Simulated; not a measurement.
**What uniaxial stress, 0.5 GPa tension along z does to HfC**

The parent structure is HfC in the rock salt structure (space group Fm-3m, No. 225; a = 4.6514 Å; relaxed with 0.1 eV smearing). Axes: x, y, z lie along the cube axes.

Modification: uniaxial stress, 0.5 GPa tension along z; all other stress components relax to zero.

Level of theory: PBE, PAW, cutoff 420 eV, without spin-orbit coupling. k-mesh 21×21×21 (Γ-centred); smearing 0.1 eV (Fermi–Dirac).

```csv
quantity,base,changed,shift
volume per atom,12.58 Å³,12.59 Å³,+0.01 Å³
space group,Fm-3m (No. 225),I4/mmm (No. 139),–
shortest interatomic distance,2.326 Å,2.325 Å,0.000 Å
energy relative to the base (free energy F),0 meV/atom,0.0 meV/atom,0.0 meV/atom
band gap,zero,zero,–
"strain response (xx, yy, zz)",–,"(−0.02, −0.02, +0.11) %",–
```

Cost of the whole job for the changed cell (relaxation, final SCF and bands): around 50 core-seconds (rough).

Stability under load was not tested beyond the relaxation. The final runs are not spin-polarised.
